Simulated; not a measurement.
The parent structure is As in the A7 type structure (space group R-3m, No. 166; a = 3.7840 Å, c = 10.1065 Å (hexagonal axes); layered).

The other end (x = 1) is Bi (space group R-3m, No. 166): 34.58 Å³/atom, gap zero.

Computed with an electronic-structure code, PBE-D3(BJ), PAW, cutoff 420 eV, scalar-relativistic without spin-orbit coupling, earlier PAW set.

Before the change:

- Shortest interatomic distance = 2.535 Å

It is then changed as follows: a fraction x = 0.75 of the As sites is given to Bi, ordered in a cell of 8 atoms (starting symmetry P-1) and fully relaxed.

Tabulated Pauling electronegativity and covalent radius: As 2.18, 1.19 Å; Bi 2.02, 1.48 Å.

Starting cell:

```
CELL_PARAMETERS angstrom
     -2.16171    -1.24806    -3.84902
      2.16171     6.24031    -3.84902
      6.48512    -1.24806    -3.84902
ATOMIC_POSITIONS crystal
  Bi 0.53937 0.88484 0.88484
  Bi 0.03937 0.38484 0.88484
  As 0.03937 0.88484 0.38484
  Bi 0.53937 0.38484 0.38484
  As 0.46063 0.61516 0.61516
  Bi 0.96063 0.11516 0.61516
  Bi 0.96063 0.61516 0.11516
  Bi 0.46063 0.11516 0.11516
```

Q: What happens to the mixing energy and shortest interatomic distance?

A: The mixing energy comes out as +0.05 eV/atom (to 0.01 eV only: unlike meshes or grids); the shortest interatomic distance falls by 0.0108 Å to 2.525 Å.

These are small ordered cells, not random alloys; other orderings at the same x differ. With Bi present, leaving out spin-orbit coupling can change the band edges. Whether these cells are dynamically stable was not tested. All final runs are without spin polarisation. A zero or small gap of Bi3As can be the functional's error rather than a property of the material.
